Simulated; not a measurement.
**O on the 1x1 (0001) surface of hcp Ti, one in a 1x1 cell, started at the site 'bridge Ti-Ti (span 2.9 Å)'**

All values below come from PBE (plane waves to 420 eV, PAW).

Set-up: 5 atoms, 6.8 Å thick at the start under the adsorbate (thin: gaps and levels are the slab's own); mesh 12x12x1; 0.1 eV smearing; dipole correction on; 2 atoms held, the rest relaxed; symmetry of the start imposed; no spin, no spin-orbit, no U, no dispersion correction. At the end it is bonded to 3 Ti. In PBE it is, or lies within 0.03 eV of, the lowest of the starts that converged.

```json
{
  "adsorption energy against ½ O2(g)": "-5.28 eV",
  "work_function_of_the_top_face": "5.07 eV",
  "change_of_the_work_function": "0.68 eV",
  "change_of_the_step_from_the_bottom_to_the_top_vacuum_level_against_the_clean_slab": "0.63 eV",
  "energy_released_by_relaxation": "3.86 eV",
  "height of the binding atom over the mean of the host atoms within 0.3 Å of the top one": "0.872 Å",
  "distance from the binding atom to the nearest Ti of each layer, from the top layer down": "1.91 Å (three Ti), 3.76 Å, 5.97 Å",
  "largest_move_of_a_host_atom": "0.25 Å",
  "note": "the adsorbate left its starting site by 0.8 Å",
  "cost": "about 5 core-minutes (a rough figure)"
}
```

A negative adsorption energy means that the adsorbate is more stable on the surface than in its reference.
